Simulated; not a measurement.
# Mg2Ge: pressure series

The parent structure is Mg2Ge in the anti-fluorite structure (space group Fm-3m, No. 225; a = 6.286 Å).

Cell and atoms are relaxed at each pressure.

Calculations: unnamed code, LDA, PAW, cutoff 420 eV, spin-orbit coupling left out.

```tsv
variant	band gap	density
base	0.10 eV	3.24 g/cm³
pressure −2 GPa	0.14 eV	3.12 g/cm³
pressure −1 GPa	0.12 eV	3.18 g/cm³
pressure 0.9 GPa	0.09 eV	3.29 g/cm³
pressure 4.5 GPa	zero	3.47 g/cm³
pressure 9 GPa	zero	3.67 g/cm³
pressure 15 GPa	zero	3.89 g/cm³
pressure 22.5 GPa	zero	4.13 g/cm³
pressure 30 GPa	zero	4.35 g/cm³
```

Load acts through the strain it causes; cell and atoms are relaxed under it. Stability against distortions was not tested. No other phases were tried under pressure. All final runs are without spin polarisation. Gaps under 0.05 eV, about the width of the smearing, are given as zero. A zero or small gap of Mg2Ge can be the functional's error rather than a property of the material.
